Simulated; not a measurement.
```cif
data_SeSn
_chemical_formula_sum 'Se1 Sn1'
_space_group_name_H-M_alt 'P 1'
_space_group_IT_number 1
_cell_length_a 4.28573
_cell_length_b 4.28573
_cell_length_c 4.28573
_cell_angle_alpha 60.000
_cell_angle_beta 60.000
_cell_angle_gamma 60.000
loop_
_space_group_symop_operation_xyz
  'x, y, z'
loop_
_atom_site_label
_atom_site_type_symbol
_atom_site_fract_x
_atom_site_fract_y
_atom_site_fract_z
_atom_site_occupancy
Se1 Se 0.00000 0.00000 0.00000 1
Sn1 Sn 0.50000 0.50000 0.50000 1
```

The cell was generated from a structure type, relaxed within its symmetry, and need not be the phase found at ambient conditions. Spin-orbit coupling is not included. The cell is fixed at its relaxed static size. Melting and transitions to other phases are not modelled. An odd repeat of the supercell leaves out some zone-boundary points, where instabilities often lie.

Problem. Is this phase dynamically stable in the harmonic approximation, and at 300, 600 K by the stochastic self-consistent harmonic approximation in a 3×3×3 supercell, PBE density-functional theory (plane waves, PAW)? Give the softest mode in each case.

Solution. Harmonic: softest mode 32i cm⁻¹ at q = (0.00, 0.00, 0.00), so unstable at the wave vectors of the supercell. 300 K: locally stable, softest second derivative of the free energy 41 cm⁻¹ (error 1) at q = (0.00, 0.00, 0.00), at 0.7 GPa in this cell. 600 K: locally stable, softest second derivative of the free energy 41 cm⁻¹ (error under 1) at q = (0.00, 0.33, 0.33), at 1.4 GPa in this cell. A stable verdict is local, and a supercell this small can stiffen soft modes, so the symmetric phase can look stable where the real crystal is distorted. The verdict is statistical, holds for these wave vectors and this fixed cell alone, and errs towards stability where frames are few. Wave vectors are fractions of the primitive cell's reciprocal vectors.

The program is a first-principles code.
